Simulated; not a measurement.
# ZrO2 under a change: x(Hf) = 0.75, 12 atoms, Cmmm

The parent structure is ZrO2 in the fluorite structure (space group Fm-3m, No. 225; a = 5.089 Å).

The other end (x = 1) is HfO2 in the fluorite structure (space group Fm-3m, No. 225): 10.79 Å³/atom, gap 4.30 eV; this end may not be an ambient phase.

One thing is altered: a fraction x = 0.75 of the Zr sites is given to Hf, ordered in a cell of 12 atoms (starting symmetry Cmmm) and fully relaxed.

Computed with r2SCAN, PAW, 500 eV (scalar-relativistic without spin-orbit coupling). Settings: 6×6×9 k-points, 0.05 eV Fermi–Dirac smearing, for the changed cell.

Volume per atom: 10.84 Å³ (base 10.98 Å³)
Density: 9.64 g/cm³ (base 6.21 g/cm³)
Shortest interatomic distance: 218.8 pm (base 220.4 pm)
Band gap: 3.97 eV (base 3.89 eV)
Gap character (in this cell's own zone, which can be folded): indirect, T → Γ
Mixing energy: 0 meV/atom
Deviation of the volume from the linear (Vegard-type) interpolation: 0.0 %
Bowing parameter b of this ordering, from Eg = [1−x] Eg[0] + x Eg[1] − b x [1−x]: 1.2 eV
Mean first-shell distances: Zr–O 2.201 Å (end compound 2.204 Å), Hf–O 2.191 Å (end compound 2.190 Å)

Each cell is one ordered arrangement of few atoms, which overstates ordering effects compared with a random alloy. With Hf present, leaving out spin-orbit coupling can change the band edges. Whether these cells are dynamically stable was not tested. This is not the structure that ZrO2 has at room temperature and ambient pressure. This is not the structure that HfO2 has at room temperature and ambient pressure. Labels are those of the standard path for the cell's own space group.
